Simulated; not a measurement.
This concerns the energy of one form of C over another. The value is E(A) − E(B), in meV per atom.

A: C (sp3 polytype, P6₃/mmc), 36 atoms in the cell; this is a structure built by hand that this text hasn't matched to a measured one, k-point mesh 15×15×1 on the run's own vectors.
```
CELL_PARAMETERS angstrom
      2.52385     0.00000     0.00000
     -1.26193     2.18572     0.00000
      0.00000     0.00000    37.17386
ATOMIC_POSITIONS crystal
  C  0.00000 0.00000 0.77111
  C  0.33333 0.66667 0.78507
  C  0.33333 0.66667 0.82664
  C  0.66667 0.33333 0.84052
  C  0.66667 0.33333 0.88212
  C  0.00000 0.00000 0.89599
  C  0.00000 0.00000 0.93759
  C  0.33333 0.66667 0.95146
  C  0.33333 0.66667 0.99306
  C  0.66667 0.33333 0.00694
  C  0.66667 0.33333 0.04854
  C  0.00000 0.00000 0.06241
  C  0.00000 0.00000 0.10401
  C  0.33333 0.66667 0.11788
  C  0.33333 0.66667 0.15948
  C  0.66667 0.33333 0.17336
  C  0.66667 0.33333 0.21493
  C  0.00000 0.00000 0.22889
  C  0.00000 0.00000 0.27111
  C  0.66667 0.33333 0.28507
  C  0.66667 0.33333 0.32664
  C  0.33333 0.66667 0.34052
  C  0.33333 0.66667 0.38212
  C  0.00000 0.00000 0.39599
  C  0.00000 0.00000 0.43759
  C  0.66667 0.33333 0.45146
  C  0.66667 0.33333 0.49306
  C  0.33333 0.66667 0.50694
  C  0.33333 0.66667 0.54854
  C  0.00000 0.00000 0.56241
  C  0.00000 0.00000 0.60401
  C  0.66667 0.33333 0.61788
  C  0.66667 0.33333 0.65948
  C  0.33333 0.66667 0.67336
  C  0.33333 0.66667 0.71493
  C  0.00000 0.00000 0.72889
```

B: C (sp3 polytype, P6₃/mmc), 60 atoms in the cell; this is a structure built by hand that this text hasn't matched to a measured one, k-point mesh 15×15×1 on the run's own vectors.
```xyz
60
Lattice="2.5245 0.0000 0.0000 -1.2623 2.1863 0.0000 0.0000 0.0000 61.9186" Properties=species:S:1:pos:R:3 pbc="T T T"
C      0.0000     0.0000     0.0109
C      0.0000     1.4575     0.5297
C      0.0000     1.4575     2.0750
C      1.2623     0.7288     2.5908
C      1.2623     0.7288     4.1372
C      0.0000     0.0000     4.6528
C      0.0000     0.0000     6.1993
C      0.0000     1.4575     6.7149
C      0.0000     1.4575     8.2615
C      1.2623     0.7288     8.7770
C      1.2623     0.7288    10.3236
C      0.0000     0.0000    10.8392
C      0.0000     0.0000    12.3857
C      0.0000     1.4575    12.9013
C      0.0000     1.4575    14.4479
C      1.2623     0.7288    14.9635
C      1.2623     0.7288    16.5100
C      0.0000     0.0000    17.0256
C      0.0000     0.0000    18.5722
C      0.0000     1.4575    19.0878
C      0.0000     1.4575    20.6343
C      1.2623     0.7288    21.1499
C      1.2623     0.7288    22.6965
C      0.0000     0.0000    23.2120
C      0.0000     0.0000    24.7586
C      0.0000     1.4575    25.2742
C      0.0000     1.4575    26.8205
C      1.2623     0.7288    27.3363
C      1.2623     0.7288    28.8816
C      0.0000     0.0000    29.4005
C      0.0000     0.0000    30.9702
C      1.2623     0.7288    31.4891
C      1.2623     0.7288    33.0343
C      0.0000     1.4575    33.5501
C      0.0000     1.4575    35.0965
C      0.0000     0.0000    35.6121
C      0.0000     0.0000    37.1586
C      1.2623     0.7288    37.6742
C      1.2623     0.7288    39.2208
C      0.0000     1.4575    39.7363
C      0.0000     1.4575    41.2829
C      0.0000     0.0000    41.7985
C      0.0000     0.0000    43.3451
C      1.2623     0.7288    43.8606
C      1.2623     0.7288    45.4072
C      0.0000     1.4575    45.9228
C      0.0000     1.4575    47.4694
C      0.0000     0.0000    47.9849
C      0.0000     0.0000    49.5315
C      1.2623     0.7288    50.0471
C      1.2623     0.7288    51.5937
C      0.0000     1.4575    52.1092
C      0.0000     1.4575    53.6558
C      0.0000     0.0000    54.1714
C      0.0000     0.0000    55.7179
C      1.2623     0.7288    56.2335
C      1.2623     0.7288    57.7799
C      0.0000     1.4575    58.2956
C      0.0000     1.4575    59.8409
C      0.0000     0.0000    60.3598
```

Computed with an electronic-structure code (plane waves, PAW), its PAW set soft_1, cutoff 420 eV, 500 eV for r2SCAN. The structures are at rest with PBE; other levels are single points on them, but for the rows marked own geometry. HSE06 runs on coarser k-point meshes, mended by the PBE difference between the two meshes. Neutral cells; Fermi-Dirac smearing of at most 0.05 eV in the solids, energies taken to zero width. The lattices are those relaxed with PBE, so at other levels the solids can be strained, which adds to the spread. Larger cells are relaxed from a start prepared with the learned potential CHGNet, on a coarser mesh till forces fall under 0.03 eV/Å, which some starts already meet. A dispersion term (D3(BJ), or D4 for r2SCAN) was computed beside these levels and is taken off wherever the name lacks it. Space groups of crystals are read within 0.01 Å. No zero-point or thermal terms. The structures are the rest points that the relaxations reached, not proven lowest.

Levels: PBE, RPBE, r2SCAN, r2SCAN+D4, HSE06, r2SCAN (own geometry).

Q: Which lies lower at each level?

A: too close to call: PBE (1), RPBE (1), r2SCAN (1), r2SCAN+D4 (1), HSE06 (1), r2SCAN (own geometry) (1) (values in meV/atom; within 4 meV/atom of zero counts as too close to call). The levels shown span only 0 meV/atom, too little to tell them apart.

The program is an electronic-structure code.
